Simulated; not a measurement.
Functionals compared on Cl on the 1x1 (100) surface of rock-salt TiC (cut with top plane C + Ti), one in a 2x2 cell, started at the site 'top Ti', in the program (plane waves, PAW). The structure was relaxed with PBE; the other rows are single points on it, each with its references at the same level. Cutoff 420 eV (500 eV for r2SCAN).

Set-up: 33 atoms, 6.6 Å thick at the start under the adsorbate (thin: gaps and levels are the slab's own); mesh 5x5x1; 0.1 eV smearing; dipole correction on; 16 atoms held, the rest relaxed; symmetry of the start imposed; no spin, no spin-orbit, no U, no dispersion correction. At the end it is bonded to Ti. In PBE it is, or lies within 0.03 eV of, the lowest of the starts that converged. These notes are the PBE run's. Adsorption energies are against ½ Cl2(g). A negative adsorption energy means that the adsorbate is more stable on the surface than in its reference.

| functional | adsorption energy (eV) | work function of the top face (eV) | change of the work function (eV) | rough cost of the single point |
|---|---|---|---|---|
| PBE | -0.90 | 6.38 | 1.93 | – |
| RPBE | -0.81 | 6.29 | 2.00 | very roughly 2.1 core-minutes |
| r2SCAN | -1.14 | 6.58 | 2.07 | roughly 4 core-minutes |

The program is an electronic-structure code.
